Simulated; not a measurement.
A run: BaNi2As2; PBEsol (PAW, no spin-orbit coupling).

Input:

Input:
```yaml
crystal:
  lattice:
    - [-2.0276292978, 2.0276292978, 5.8567903131]
    - [2.0276292978, -2.0276292978, 5.8567903131]
    - [2.0276292978, 2.0276292978, -5.8567903131]
  atoms:
    - { symbol: Ba, position: [0, 0, 0] }
    - { symbol: Ni, position: [0.75, 0.25, 0.5] }
    - { symbol: Ni, position: [0.25, 0.75, 0.5] }
    - { symbol: As, position: [0.3479108752, 0.3479108752, 0] }
    - { symbol: As, position: [0.6520891248, 0.6520891248, 0] }
basis: { ecutwfc: 420, ecutrho_ratio: 4, xc_grid: 2, fft_grid_basis: typed }
kpoints: { mp_grid: { grid: [16, 16, 16] } }
hamiltonian:
  xc: pbesol
  dispersion: none
  pseudopotentials: { kind: paw }
scf: { occupations: { method: fermi_dirac, width: 0.05 }, convergence: { dr2_threshold: 0.0000000005 } }
output: { forces: true, stress: true }
```

Output (explanatory and most iteration lines left out):

```
Pseudopotential: Ba, paw, valence charge 10
Pseudopotential: Ni, paw, valence charge 18
Pseudopotential: As, paw, valence charge 15
Crystal: 5 atoms, lattice volume = 96.316 Å³
Basis set: ecut = 420 eV, 1871 PW (Γ), exchange–correlation on 90×90×90 points (8 copies of the dense FFT grid, shifted against one another)
Bands: 43, of which v1, the nominal top of the filled ones, is band 38 counted from 1 (37 counted from 0)
Symmetry: 16 space group operations
Space group: I4/mmm (ITA 139), of the structure as read, at distance tolerance 4.6e-5 Å
k-points: 349 of 4096
Functional: x = pbesol(κ = 0.804, μ = 0.12345679012345678), c = pbesol(β = 0.046)
SCF iter   1: F=—  HF=-27102.117299 eV  |F-HF|=—  |Δ(HF+E_count)|=         —  Δρ=1.32e-2  dr2=9.87e-2  ethr=1.77e-3  ⟨swp⟩=7.3  Hψ=58889  notcnv=0
SCF iter   2: F=—  HF=-27102.102580 eV  |F-HF|=—  |Δ(HF+E_count)|=   1.47e-2  Δρ=3.25e-3  dr2=6.97e-3  ethr=1.30e-4  ⟨swp⟩=2.0  Hψ=32700  notcnv=0  defer=12
SCF 1 converged in 10 iterations: F = -27102.101486 eV  dr2 = 2.58e-10
SCF converged after 10 iterations
Free energy (F): -27102.101486 eV
Internal energy: -27102.070530 eV  (E = F + TS)
E sigma→0 (E₀):  -27102.086008 eV
Entropy (-TS):   -0.030957 eV (-6.191 meV/atom)
Fermi energy:    12.862593 eV
--- Forces (eV/Å), atoms counted from 1 ---
  atom   1  Ba    -0.00000000     0.00000000     0.00000000
  atom   2  Ni     0.00000000     0.00000000     0.00000000
  atom   3  Ni     0.00000000     0.00000000     0.00000000
  atom   4  As     0.00000000    -0.00000000    -0.00001771
  atom   5  As     0.00000000    -0.00000000     0.00001771
--- Stress (GPa, compression-positive) ---
        0.000348       0.000000       0.000000
        0.000000       0.000348       0.000000
        0.000000       0.000000      -0.000511
  P = ⅓ Tr σ = 0.0001 GPa (0.001 kbar)
```

No phonon test of stability was made. Seeded moments were not kept for the base. All final runs are without spin polarisation. The cell is BaNi2As2 (space group I4/mmm, No. 139; non-magnetic; a cell from a computed database, its experimental status unchecked).
